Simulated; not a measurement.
A calculation on BN (P6₃/mmc, No. 194, 4 atoms in the cell; start mp-629015) returned lattice constant a 2.512 Å, lattice parameter c 8.704 Å, equilibrium volume per atom 11.89 Å³/atom.

Problem. Which level of theory produced these numbers?
A. PBE
B. PBEsol
C. r²SCAN
D. HSE06

Solution. A, PBE

The others give: PBEsol 2.504 Å, 7.133 Å, 9.68 Å³/atom; HSE06 2.495 Å, 8.331 Å, 11.23 Å³/atom; r²SCAN 2.500 Å, 6.954 Å, 9.41 Å³/atom.

Unless a cell is named, each level is at its own relaxed cell (HSE06 11.23, PBE 11.89, PBEsol 9.68, r²SCAN 9.41 Å³/atom).

Caveats: the relaxation could not lower the start's symmetry, so the cell can be a saddle point above a distorted one (PBEsol, HSE06, r²SCAN, PBE). The program's density-functional and Hartree–Fock values are scalar-relativistic unless marked +SOC, with PAW data made under PBE.

A start named mp-… is a Materials Project structure, which need not be a measured phase.
